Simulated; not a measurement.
Start from TiB$_{2}$ (space group P6/mmm, No. 191; a = 3.032 Å, c = 3.224 Å; relaxed with 0.1 eV smearing). Axes: x lies along a and z along c of the hexagonal cell.

The values are results of PBE, no spin-orbit coupling, not measurements.

For the base:

The band gap is zero.

Now apply this change: the cell is compressed by 2.00 % along x with no lateral relaxation; the atoms relax in the strained cell.

Q: Predict the new band gap.

A: The band gap stays zero.

Q: Estimate the effect on the energy relative to the base.

A: The energy goes up by 7.2 meV/atom.

Q: Estimate the effect on the stress.

A: The stress (xx, yy, zz, yz, xz, xy; compression positive) is (13.8, 1.5, 2.2, 0.0, 0.0, 0.0) GPa.

Whether these cells are dynamically stable was not tested. The final runs are not spin-polarised.
